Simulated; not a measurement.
Start from ZrS2 in the CdI2 type structure (space group P-3m1, No. 164; a = 3.6348 Å, c = 5.7197 Å; layered, stacked along the Cartesian z axis). Axes: x lies along a and z along c of the hexagonal cell.

The change: uniaxial strain ε_xx = +5.75 %, all other strain components held at zero, atoms relaxed at fixed cell.

Levels (PAW): PBE-D3(BJ) (420 eV, no spin-orbit coupling); r2SCAN (500 eV, no spin-orbit coupling); HSE06 (420 eV, no spin-orbit coupling); PBE+SOC (420 eV, with spin-orbit coupling).

One geometry, relaxed with PBE-D3(BJ), under each level:

The valence-band top lists the three highest levels at Γ (Kramers pairs under SOC), from the VBM.

```csv
level,band gap,lowest conduction level above the VBM at special points,valence-band top at Γ
PBE-D3(BJ),0.81 eV,L₂ 0.81 eV; Y₂ 0.95 eV; M₂ 0.95 eV; V₂ 0.99 eV,"0.00, -0.26, -0.53 eV"
r2SCAN,(withheld),(withheld),–
HSE06,1.59 eV,L₂ 1.59 eV; Y₂ 1.73 eV; M₂ 1.76 eV; Γ 1.95 eV,–
PBE+SOC,0.80 eV,L₂ 0.80 eV; Y₂ 0.94 eV; M₂ 0.94 eV; V₂ 0.99 eV,"0.00, -0.27, -0.55 eV"
```

Give the withheld r2SCAN results.


- r2SCAN, band gap: 1.11 eV
- r2SCAN, lowest conduction level above the VBM at special points: L₂ 1.11 eV; Y₂ 1.24 eV; M₂ 1.25 eV; V₂ 1.28 eV

Single points use the geometry relaxed with PBE-D3(BJ). HSE06 was sampled on its mesh, a few special points and the semilocal edge points, so its gap is an upper bound. Its special points were only Γ, L₂, Y₂ and M₂, so V₂ is missing from its row and Γ there need not be the fourth lowest. Differences between runs with and without spin-orbit coupling are approximate. No phonon test of stability was made. k-point labels follow each cell's own Brillouin zone.
